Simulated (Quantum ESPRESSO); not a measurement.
## Input and output of a self-consistent single point for ScGa2 (P2/m, 6 atoms in the cell) (Quantum ESPRESSO)

Computed with PBEsol, PseudoDojo standard norm-conserving (PBESOL) pseudopotentials (plane waves; Quantum ESPRESSO 7.5).

Input as run:

```fortran
&CONTROL
 calculation = 'scf'
 prefix = 'scga2'
 outdir = './out'
 pseudo_dir = './'
 tprnfor = .true.
 tstress = .true.
/
&SYSTEM
 ibrav = 0
 nat = 6
 ntyp = 2
 ecutwfc = 80
 occupations = 'smearing'
 smearing = 'marzari-vanderbilt'
 degauss = 0.0147
/
&ELECTRONS
 conv_thr = 1.0d-10
 mixing_beta = 0.3
/
ATOMIC_SPECIES
Sc    44.9559  Sc.upf
Ga    69.7230  Ga.upf
ATOMIC_POSITIONS {crystal}
Sc    0.3471500000    0.0000000000    0.6942200000
Sc    0.6528500000    0.0000000000    0.3057800000
Ga    0.8232700000    0.5000000000    0.6464400000
Ga    0.1767300000    0.5000000000    0.3535600000
Ga    0.5000000000    0.5000000000    0.0000000000
Ga    0.0000000000    0.0000000000    0.0000000000
K_POINTS {automatic}
5 5 3  1 1 1
CELL_PARAMETERS {angstrom}
   4.0850500000     0.0000000000     0.0000000000
   0.0000000000     4.1147000000     0.0000000000
  -2.0240160000     0.0000000000     6.3200610000
```

Log, with long lists cut:

```
     Message from routine setup:
     using ibrav=0 with symmetry is DISCOURAGED, use correct ibrav instead
     G-vector sticks info
     --------------------
     sticks:   dense  smooth     PW     G-vecs:    dense   smooth      PW
     Sum        1531    1531    437                69227    69227   10841

     bravais-lattice index     =            0
     lattice parameter (alat)  =       7.7196  a.u.
     unit-cell volume          =     716.8915 (a.u.)^3
     number of atoms/cell      =            6
     number of atomic types    =            2
     number of electrons       =        74.00
     number of Kohn-Sham states=           44
     kinetic-energy cutoff     =      80.0000  Ry
     charge density cutoff     =     320.0000  Ry
     scf convergence threshold =      1.0E-10
     mixing beta               =       0.3000
     number of iterations used =            8  plain     mixing
     Exchange-correlation= PBESOL
                           (   1   4  10   8   0   0   0)

     crystal axes: (cart. coord. in units of alat)
               a(1) = (   1.000000   0.000000   0.000000 )
               a(2) = (   0.000000   1.007258   0.000000 )
               a(3) = (  -0.495469   0.000000   1.547120 )

     reciprocal axes: (cart. coord. in units 2 pi/alat)
               b(1) = (  1.000000 -0.000000  0.320253 )
               b(2) = (  0.000000  0.992794 -0.000000 )
               b(3) = (  0.000000  0.000000  0.646362 )

     ./Sc.upf
     Pseudo is Norm-conserving + core correction, Zval = 11.0
     Using radial grid of 1642 points,  6 beta functions with:

     ./Ga.upf
     Pseudo is Norm-conserving + core correction, Zval = 13.0
     Using radial grid of 1902 points,  6 beta functions with:

     atomic species   valence    mass     pseudopotential
     Sc               11.00    44.95590     Sc( 1.00)
     Ga               13.00    69.72300     Ga( 1.00)

      4 Sym. Ops., with inversion, found

   Cartesian axes

     site n.     atom                  positions (alat units)
         1        Sc     tau(   1) = (   0.0031854   0.0000000   1.0740414  )
         2        Sc     tau(   2) = (   0.5013455   0.0000000   0.4730782  )
         3        Ga     tau(   3) = (   0.5029790   0.5036291   1.0001200  )
         4        Ga     tau(   4) = (   0.0015519   0.5036291   0.5469996  )
         5        Ga     tau(   5) = (   0.5000000   0.5036291   0.0000000  )
         6        Ga     tau(   6) = (   0.0000000   0.0000000   0.0000000  )

     number of k points=    24  Marzari-Vanderbilt smearing, width (Ry)=  0.0147
                       cart. coord. in units 2pi/alat
        k(    1) = (   0.1000000   0.0992794   0.1397523), wk =   0.1066667
        k(    2) = (   0.1000000   0.0992794  -0.2911560), wk =   0.1066667
        k(    3) = (   0.1000000   0.0992794  -0.0757018), wk =   0.1066667
   [... 21 lines left out ...]

     Dense  grid:    69227 G-vectors     FFT dimensions: (  45,  45,  72)

     Initial potential from superposition of free atoms

     starting charge      73.9853, renormalised to      74.0000

     Self-consistent Calculation

     iteration #  1     ecut=    80.00 Ry     beta= 0.30
     Davidson diagonalization with overlap
     ethr =  1.00E-02,  avg # of iterations =  2.1

     Threshold (ethr) on eigenvalues was too large:
     Diagonalizing with lowered threshold

     Davidson diagonalization with overlap
     ethr =  1.63E-04,  avg # of iterations =  5.2

     total energy              =    -804.36779499 Ry
     estimated scf accuracy    <       0.12587610 Ry

     iteration #  2     ecut=    80.00 Ry     beta= 0.30
     Davidson diagonalization with overlap
     ethr =  1.70E-04,  avg # of iterations =  3.0

     total energy              =    -804.37523940 Ry
     estimated scf accuracy    <       0.03141355 Ry

     iteration #  3     ecut=    80.00 Ry     beta= 0.30
     Davidson diagonalization with overlap
     ethr =  4.25E-05,  avg # of iterations =  2.6

     total energy              =    -804.37559536 Ry
     estimated scf accuracy    <       0.00797780 Ry

   [... 7 blocks of this kind left out ...]

     iteration # 11     ecut=    80.00 Ry     beta= 0.30
     Davidson diagonalization with overlap
     ethr =  2.63E-11,  avg # of iterations =  4.0

     total energy              =    -804.37704215 Ry
     estimated scf accuracy    <          1.5E-09 Ry

     iteration # 12     ecut=    80.00 Ry     beta= 0.30
     Davidson diagonalization with overlap
     ethr =  2.07E-12,  avg # of iterations =  5.0

     End of self-consistent calculation

          k = 0.1000 0.0993 0.1398 (  8643 PWs)   bands (ev):

   -36.8314 -36.8052 -15.6778 -15.6232 -15.6016 -15.5697 -15.5288 -15.5160
    -2.6642  -2.6151  -2.5957  -2.5756  -2.5673  -2.4918  -2.4615  -2.4496
    -2.4108  -2.4043  -2.3779  -2.3661  -2.3372  -2.3228  -2.2753  -2.2710
    -2.2580  -2.2421  -2.2321  -2.1806   2.2782   4.5540   7.4649   8.7035
    10.0495  10.8651  11.1641  11.8622  11.9634  12.3653  13.4985  13.8425
    14.1105  14.3345  14.6218  15.2911

          k = 0.1000 0.0993-0.2912 (  8660 PWs)   bands (ev):

   -36.8305 -36.8060 -15.6607 -15.6254 -15.6006 -15.5707 -15.5360 -15.5242
    -2.6649  -2.6199  -2.5847  -2.5708  -2.5666  -2.4973  -2.4584  -2.4556
    -2.4442  -2.3825  -2.3694  -2.3635  -2.3523  -2.3063  -2.2830  -2.2695
    -2.2652  -2.2607  -2.2208  -2.1609   2.7106   3.5879   8.5130   8.9082
    10.1745  10.5808  11.2243  11.4341  11.8314  12.0635  13.7044  14.0744
    14.2782  14.5682  14.9419  15.0115

   [... 22 blocks of this kind left out ...]

     the Fermi energy is    12.0910 ev

!    total energy              =    -804.37704215 Ry
     estimated scf accuracy    <          8.3E-11 Ry
     smearing contrib. (-TS)   =       0.00094266 Ry
     internal energy E=F+TS    =    -804.37798481 Ry

     The total energy is F=E-TS. E is the sum of the following terms:
     one-electron contribution =    -261.94065870 Ry
     hartree contribution      =     190.96655725 Ry
     xc contribution           =    -198.00535274 Ry
     ewald contribution        =    -535.39853062 Ry

     convergence has been achieved in  12 iterations

     Forces acting on atoms (cartesian axes, Ry/au):

     atom    1 type  1   force =     0.00099931   -0.00000000    0.00163441
     atom    2 type  1   force =    -0.00099931   -0.00000000   -0.00163441
     atom    3 type  2   force =    -0.00105125    0.00000000    0.00132926
     atom    4 type  2   force =     0.00105125    0.00000000   -0.00132926
     atom    5 type  2   force =     0.00000000    0.00000000    0.00000000
     atom    6 type  2   force =     0.00000000    0.00000000    0.00000000

     Total force =     0.003617     Total SCF correction =     0.000025

          total   stress  (Ry/bohr**3)                   (kbar)     P=      -19.13
  -0.00011048   0.00000000  -0.00002415          -16.25        0.00       -3.55
   0.00000000  -0.00005776   0.00000000            0.00       -8.50        0.00
  -0.00002415   0.00000000  -0.00022190           -3.55        0.00      -32.64

   JOB DONE.
```

The run converged in 12 iterations.

The starting cell comes from a database of computed structures (which also holds hypothetical and non-ambient phases and stackings), without a prior relaxation at this level.

Cost on one core of a shared machine: roughly 3 min.
